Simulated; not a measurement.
One thermal frame of WSi2 (C11b type), cell Si36W18, started from the crystal [in the run: it stayed crystalline; mean temperature 1266 K (target 1220 K); density 9.35 g/cm³, volume +6 % from the start crystal's; mean pressure -0.9 GPa against a target of 0; under uneven stress (diagonal components 1.3 GPa apart)], 1220 K, computed (plane waves, PAW) at several levels on the same positions and k-sampling (2x2x2 mesh shifted by half a step); no spin polarisation or spin-orbit coupling.

The frame comes from MD with PBE. The base level is PBE (cutoff 420 eV), whose static pressure on this k-sampling is -3.2 GPa. On the run's last frame a denser k-mesh moved the forces by 0.047 eV/Å rms, the static pressure by 0.06 GPa and the free energy by 2 meV/atom, which is about how far such values are converged. That check is the base level's. Differences between levels on one k-sampling err less than the absolute values. Cutoffs of the other levels: 500 eV for r2SCAN, the files' default (420 eV for most) otherwise. Volume per atom 14.20 Å³.

```
level   static pressure less the base's (GPa)  rms force change from the base (eV/Å)            cost
------  -------------------------------------  -------------------------------------  --------------
PBE                                         0                                      0          (base)
r2SCAN                                    [?]                                    [?]  (not compared)
```

Problem. Some entries are withheld; supply them.

Solution. 
- r2SCAN, static pressure less the base's (GPa): -4.2
- r2SCAN, rms force change from the base (eV/Å): 0.06

The program is a quantum-chemistry and plane-wave code.
